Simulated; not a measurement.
# Ni2Si (space group P6_3/mmc, No. 194; non-magnetic)

```
Ni2Si
1.0
    3.86859     0.00000     0.00000
   -1.93429     3.35029     0.00000
    0.00000     0.00000     4.91668
Si Ni
2 4
Direct
  0.66667   0.33333   0.25000
  0.33333   0.66667   0.75000
  0.33333   0.66667   0.25000
  0.66667   0.33333   0.75000
  0.00000   0.00000   0.50000
  0.00000   0.00000   0.00000
```

Method: PBEsol/PAW, without spin-orbit coupling. k-mesh 14×14×10 (Γ-centred); smearing 0.05 eV (Fermi–Dirac).

| Property | Result |
|---|---|
| Volume per atom | 10.62 Å³ |
| Density | 7.58 g/cm³ |
| Band gap | zero |
| Total energy | -4077.725 eV/atom (σ→0; compares only within this code and set-up) |

Stability against distortions was not tested. Seeded moments were not kept for the base. The final runs are not spin-polarised.
